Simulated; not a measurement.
The parent structure is KMgF3 in the cubic perovskite structure (space group Pm-3m, No. 221; a = 4.054 Å).

(Cell as relaxed with PBE.)

Levels (PAW): PBE (420 eV, scalar-relativistic without spin-orbit coupling); PBEsol (420 eV, without spin-orbit coupling).

Each level relaxes its own structure.

```tsv
base	PBE	PBEsol
volume per atom	13.33 Å³	12.72 Å³
lattice parameter a	4.054 Å	3.991 Å
band gap	6.96 eV	7.12 eV
```

Modification: cell and atoms relaxed at a pressure of 10 GPa.

| quantity | PBE | PBEsol |
|---|---|---|
| smallest direct gap | 8.17 eV | 8.28 eV |
| electron mass | 0.52 mₑ (at Γ) | 0.51 mₑ (at Γ) |
| shortest interatomic distance | 1.950 Å | 1.925 Å |
| band gap | 7.85 eV | 7.96 eV |

PBE's smallest direct gap lies 0.11 eV below PBEsol's; PBE's shortest interatomic distance lies 0.025 Å above PBEsol's (1.3 %); PBE's band gap lies 0.11 eV below PBEsol's. Neither level is exact; PBEsol is the comparison here, not a measurement.

Load acts through the strain it causes; cell and atoms are relaxed under it. Masses are band curvatures over ±0.01 Å⁻¹ around the edge. Whether these cells are dynamically stable was not tested. Competing high-pressure phases were not computed.
